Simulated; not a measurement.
**What Si vacancy does to SiSe2**

Start from a 12-atom supercell of SiSe₂ (space group Ibam, No. 72; a = 6.301 Å, b = 9.302 Å, c = 5.856 Å; made of chains) at its relaxed geometry.

The change: one Si atom is removed, atoms relaxed at fixed cell, starting from a slightly rattled geometry.

Method: PBEsol/PAW, spin-orbit coupling left out. k-mesh 3×4×4 (Γ-centred); smearing 0.01 eV (Fermi–Dirac).

The pressure goes from zero to -0.4 GPa and the largest displacement of a host atom from its site in the perfect cell is 1.4 Å. Se atoms that lost a Si neighbour pair up, forming Se–Se bonds of 2.47 Å.

Final structure:

```yaml
crystal:
  lattice:
    - [-6.30136, 0.00000, 5.85558]
    - [3.15068, -4.65079, 2.92779]
    - [3.15068, 4.65079, 2.92779]
  atoms:
    - { symbol: Se, position: [0.10449, 0.92635, 0.72697] }
    - { symbol: Se, position: [0.50873, 0.69015, 0.34154] }
    - { symbol: Se, position: [0.24365, 0.40894, 0.06337] }
    - { symbol: Se, position: [0.64633, 0.02157, 0.82828] }
    - { symbol: Se, position: [0.79198, 0.51571, 0.78586] }
    - { symbol: Se, position: [0.40883, 0.03772, 0.26969] }
    - { symbol: Se, position: [0.95977, 0.95712, 0.23312] }
    - { symbol: Se, position: [0.34184, 0.48059, 0.71492] }
    - { symbol: Si, position: [0.87566, 0.85881, 0.88907] }
    - { symbol: Si, position: [0.17961, 0.05171, 0.06727] }
    - { symbol: Si, position: [0.57094, 0.68278, 0.69815] }
```

In so small a cell the defect repeats every few ångströms: this is an ordered compound, not a dilute defect. Seeded moments were not kept for Si vacancy. No dispersion term is included in the PBEsol runs. The defect cell is spin-polarised and ends with 0.0 μB.
